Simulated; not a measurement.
Consider a periodic stack without vacuum, hcp Ti (1 0 0) on rutile TiO2 (1 0 0), one O vacancy in the substrate about 2 Å from each interface (film strained to the substrate, faces as cut): substrate slab Ti12O22, film Ti16, surface cells [[-1, 1], [-1, -1]] and [[1, 1], [-1, 1]], film strained by -0.2 and +0.9 %, faces O/O and Ti/Ti as cut (like faces can put a slab off its formula). Its start:

```xyz
50
Lattice="5.5087 0.0000 0.0956 2.3196 4.9966 -0.0003 0.2342 -1.2824 24.0296" Properties=species:S:1:pos:R:3 pbc="T T T"
Ti     3.7968     2.3285     3.5456
Ti     5.5509    -0.2839     3.6134
Ti     2.1492    -0.6559     0.7316
Ti     6.5827     2.2217     1.3715
O      2.5290     1.3586     0.1117
O      6.4281     3.8980     0.1699
O      3.9943     4.0791     4.2252
O      5.4556     1.5512     4.2386
O      2.1354     2.9436     2.5720
O      0.6042     0.3270     1.6935
O      4.6319     2.5298     1.7203
Ti     3.7418     2.2964     8.1462
Ti     5.4392    -0.1930     8.1103
Ti     2.7293    -0.2287     5.8569
Ti     6.5429     2.2724     5.8237
O      2.6808     1.5017     4.8314
O      6.6103     4.0645     4.9057
O      3.7711     4.0942     9.0470
O      5.3519     1.5279     9.1316
O      3.7548     0.5148     7.3216
O      2.1611     2.9961     7.2275
O      1.0122     0.5057     6.5953
O      4.9225     2.9899     6.6956
Ti     3.6098     2.3263    12.6010
Ti     4.6655    -0.5462    13.2523
Ti     2.6746    -0.2240    10.3638
Ti     6.4181     2.3850    10.4362
O      2.5908     1.5969     9.7184
O      6.6367     4.1208     9.7228
O      3.4219     4.0063    13.7844
O      5.0312     1.4543    13.8555
O      3.1685     0.4190    12.2044
O      1.6769     2.6187    12.1871
O      4.7277     3.0292    11.3358
Ti     3.9229     0.9499    15.7324
Ti     7.9065     3.5020    15.8372
Ti     5.1675     3.3295    14.6637
Ti     1.5577     1.0245    13.7829
Ti     2.8132     2.8004    18.4114
Ti     4.4935     0.3511    18.5902
Ti     5.0227     3.9528    17.1187
Ti     6.5434     1.3921    16.8975
Ti     7.3346     4.2065    21.2687
Ti     3.4855     1.7688    20.8562
Ti     1.6224     0.2457    19.4961
Ti     5.6601     2.7899    19.5139
Ti     4.7923    -0.3722    24.1954
Ti     2.9325     1.9710    23.3078
Ti     5.7987     1.8541    22.2630
Ti     4.3351     4.3994    22.1704
```

The start was prepared with a machine-learned potential, and the result is one local minimum, with the in-plane cell held and forces under 0.04 eV/Å; the film can end far from its bulk form.

Level of theory: PBE (plane waves to 420 eV, PAW). Spin–orbit coupling is left out; the runs are not spin-polarised; PBE gaps are too small against experiment. Its k-point mesh 5×5×1, Fermi–Dirac width 0.05 eV.

Problem. Predict the relaxed interface.

Solution. 
```
Item                                                                                          Value
--------------------------------------------------------------------------------  -----------------
interface area                                                                              27.5 Å²
period                                                                                      23.73 Å
gaps between the outermost planes at the two interfaces                           -0.20 and -0.21 Å
Ti–Ti contacts across the interfaces within 1.22 times the sum of covalent radii    28, mean 3.26 Å
O–Ti contacts across the interfaces within 1.22 times the sum of covalent radii     16, mean 2.11 Å
```
